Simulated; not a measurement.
End structure of a constructed model of the (111) surface of silicon, (√3x√3)R30° Ag adatom at H3 (bottom of the slab: 3 H on 3 bottom sites):

```
CELL_PARAMETERS angstrom
      5.80181     3.34968     0.00000
     -5.80181     3.34968     0.00000
      0.00000     0.00000    29.50000
ATOMIC_POSITIONS crystal
  Si 0.00000 0.00000 0.32663
  Si 0.33333 0.66667 0.32663
  Si 0.66667 0.33333 0.32663
  Si 0.00000 0.66667 0.35339
  Si 0.33333 0.33333 0.35339
  Si 0.66667 0.00000 0.35339
  Si 0.00000 0.66559 0.43348
  Si 0.33226 0.33333 0.43348
  Si 0.66774 0.00108 0.43348
  Si 0.00000 0.33333 0.46114
  Si 0.33333 0.00000 0.45968
  Si 0.66667 0.66667 0.45968
  Si 0.00000 0.33333 0.54200
  Si 0.33333 0.00000 0.53995
  Si 0.66667 0.66667 0.53995
  Si 0.00000 0.99616 0.56697
  Si 0.33717 0.67050 0.56697
  Si 0.66283 0.33333 0.56697
  Si 0.00000 0.99097 0.64785
  Si 0.34236 0.67570 0.64785
  Si 0.65764 0.33333 0.64785
  Si 0.00000 0.65621 0.67296
  Si 0.32287 0.33333 0.67296
  Si 0.67713 0.01046 0.67296
  H  0.00000 0.99913 0.27564
  H  0.33420 0.66753 0.27564
  H  0.66580 0.33333 0.27564
  Ag 0.00000 0.33333 0.72512
```

Set-up: 28 atoms, 13.2 Å thick at the start with caps and adatoms (thin: gaps and levels are the slab's own); mesh 5x5x1; 0.025 eV smearing; dipole correction on; single point; on the structure that PBE left under its start's symmetry; no spin (no spin-polarised run to compare, though such a face may carry moments), no spin-orbit, no U. The slab shows no gap on its mesh. In PBE it is, or lies within 0.01 eV a 1x1 cell of, the lowest of the 2 structures of its composition computed so far; subsurface sites and larger cells were not tried.

Question: What work function of the top face does r2SCAN, at the PBE geometry give?

Answer: 4.53 eV
